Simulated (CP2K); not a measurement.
# A short convergence ladder for CsGeI₃ (Cm, 5 atoms in the cell)

```
CsGeI3
1.0
    6.08413     0.00000     0.00000
    0.18321     6.08137     0.00000
   -0.23342    -0.22649     6.13785
Cs Ge I
1 1 3
Direct
  0.91129   0.91129   0.59476
  0.37265   0.37265   0.13414
  0.41162   0.41162   0.58077
  0.91993   0.40881   0.09324
  0.40881   0.91993   0.09324
```

Base method: LDA (Pade form), GPW, DZVP-MOLOPT-SR-GTH basis, GTH-PADE potentials (GTH_POTENTIALS) run with CP2K.

Base settings: CUTOFF = 500 Ry; REL_CUTOFF = 50 Ry; KPOINTS/SCHEME = MACDONALD 2 2 2 0.25 0.25 0.25; XC_FUNCTIONAL = PADE; Cs/BASIS_SET = DZVP-MOLOPT-SR-GTH-q9; Cs/POTENTIAL = GTH-PADE-q9; Ge/BASIS_SET = DZVP-MOLOPT-SR-GTH-q4; Ge/POTENTIAL = GTH-PADE-q4; I/BASIS_SET = DZVP-MOLOPT-SR-GTH-q7; I/POTENTIAL = GTH-PADE-q7.

**The width of Fermi-Dirac smearing**

In this ladder: SMEAR/METHOD = FERMI_DIRAC.

The mesh stays at the base's, so the ladder's end is converged at best in this setting alone.

Only quantities that move along the ladder and can be compared are tabulated; the gap is left out on so coarse a mesh.

| ELECTRONIC_TEMPERATURE | free energy less the last step's (meV/atom) | pressure (GPa) | largest difference of a force vector from the last step's (eV/Å) |
|---|---|---|---|
| 11604.5 K | -517.37 | 0.64 | 1.792 |
| 5802.26 K | -78.67 | -0.40 | 0.669 |
| 2320.9 K | -2.67 | -0.50 | 0.036 |
| 1160.45 K | -0.09 | -0.46 | 0.002 |
| 232.09 K | 0.00 | -0.45 | 0.000 |

Widest ELECTRONIC_TEMPERATURE that holds the free energy within 5 meV/atom of the last step, with all finer ones: 2320.9 K; the step before is off by 79 meV/atom.

Widest ELECTRONIC_TEMPERATURE that holds the pressure within 0.2 GPa of the last step, with all finer ones: 5802.26 K; the step before is off by 1.1 GPa.

Widest ELECTRONIC_TEMPERATURE that holds the forces within 0.005 eV/Å of the last step, with all finer ones: 1160.45 K; the step before is off by 0.036 eV/Å.

On the base run: the starting cell comes from a database of computed structures (which also holds hypothetical and non-ambient phases and stackings), without a prior relaxation at this level. Its lattice was rescaled by up to half a per cent. One atom was moved a little off its site on purpose. Values carry the incompleteness of an atom-centred basis.
